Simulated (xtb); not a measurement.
xtb 6.7.1, GFN2-xTB: Nb(NMe)(OMe)(Me)2 (C[N]=[Nb]([CH3])([CH3])[O]C), 19 atoms. The geometry is a generated start, not checked to be a minimum at this level.

method: GFN2-xTB
--acc: 1 (default)
--etemp (K): 300 (default)
detailed input (--input): none: ANC optimiser, Lindh (1995) Hessian, microcycle=20, maxdispl=1.0, hlow=0.01 (default)
basis functions: 46
valence electrons: 44

```xyz
19

Nb    -0.0482     0.0820    -0.0723
N      0.3469    -1.1885     1.0988
C      0.7526    -2.3239     1.8364
H      1.1748    -3.0933     1.1743
H      1.5143    -2.0438     2.5741
H     -0.1016    -2.7559     2.3716
O      0.1320     0.3115    -1.8607
C      0.3824     0.2472    -3.2045
H      1.1211    -0.5410    -3.4261
H     -0.5407     0.0227    -3.7611
H      0.7795     1.2068    -3.5647
C     -2.2331     0.4206     0.5085
H     -2.3531     1.4856     0.7603
H     -2.5964    -0.1642     1.3582
H     -2.8944     0.2108    -0.3414
C      1.0100     1.7990     1.0034
H      2.1009     1.7049     0.9913
H      0.6997     1.8773     2.0517
H      0.7535     2.7422     0.5020
```

Charge 0 and multiplicity 1 are set for this test and not shown to be the ground state.

The structure is relaxed from this start with --opt LEVEL for the levels crude, sloppy, loose, lax, normal, tight, vtight, extreme, once each. Up to the end of the extreme run atoms move by at most 0.84 Å along an axis.

Problem. What is the loosest level that ends within 1 meV of the extreme run, and how many cycles does it take?

Solution. tight: 57 cycles against 68, ending 0.090 meV above.

```json
[
 {"level": "crude", "cycles": "1", "energy above the extreme run (meV)": "9.3", "gradient norm (eV/Å)": "0.088"},
 {"level": "sloppy", "cycles": "1", "energy above the extreme run (meV)": "9.3", "gradient norm (eV/Å)": "0.088"},
 {"level": "loose", "cycles": "1", "energy above the extreme run (meV)": "9.3", "gradient norm (eV/Å)": "0.088"},
 {"level": "lax", "cycles": "1", "energy above the extreme run (meV)": "9.3", "gradient norm (eV/Å)": "0.088"},
 {"level": "normal", "cycles": "4", "energy above the extreme run (meV)": "8.9", "gradient norm (eV/Å)": "0.038"},
 {"level": "tight", "cycles": "57", "energy above the extreme run (meV)": "0.090", "gradient norm (eV/Å)": "0.018"},
 {"level": "vtight", "cycles": "68", "energy above the extreme run (meV)": "under 0.01", "gradient norm (eV/Å)": "0.0022"},
 {"level": "extreme", "cycles": "68", "energy above the extreme run (meV)": "—", "gradient norm (eV/Å)": "0.0022"}
]
```
